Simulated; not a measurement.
## NaCl: biaxial strain −2.08 %, plane normal [111], relaxed out of plane

Take NaCl in the rock salt structure (space group Fm-3m, No. 225; a = 5.6955 Å) as the base. Axes: x, y, z lie along the cube axes.

Now apply this change: compressive biaxial strain of 2.08 % in the plane normal to [111], as in epitaxy on a mismatched substrate; the out-of-plane cell vector and the atoms relax.

Computed with PBE, PAW, 420 eV (no spin-orbit coupling). k-mesh 10×10×10 (Γ-centred); smearing 0.05 eV (Fermi–Dirac).

| quantity | base | changed | shift |
|---|---|---|---|
| volume per atom | 23.09 Å³ | 22.50 Å³ | -0.596 Å³ |
| space group | Fm-3m (No. 225) | R-3m (No. 166) | – |
| shortest interatomic distance | 2.848 Å | 2.824 Å | -0.024 Å |
| energy relative to the base (free energy F) | 0 meV/atom | +2.9 meV/atom | +2.9 meV/atom |
| pressure (mean of the normal stresses, compression positive) | 0.00 GPa | 0.65 GPa | +0.65 GPa |
| band gap | 5.00 eV | 5.04 eV | +0.04 eV |
| gap character | direct at Γ | direct at Γ | – |
| valence-band top at Γ (three highest levels, from the VBM) | 0.00, 0.00, 0.00 eV | 0.00, 0.00, -0.14 eV | – |
| out-of-plane strain | – | +1.60 % | – |
| ratio −ε⊥/ε∥ | – | 0.77 | – |
| mean in-plane stress (compression positive) | – | +1.0 GPa | – |

Cost of the whole job for the changed cell (relaxation, final SCF and bands): around 11 core-seconds (rough).

Whether these cells are dynamically stable was not tested. Labels are those of the standard path for the cell's own space group.
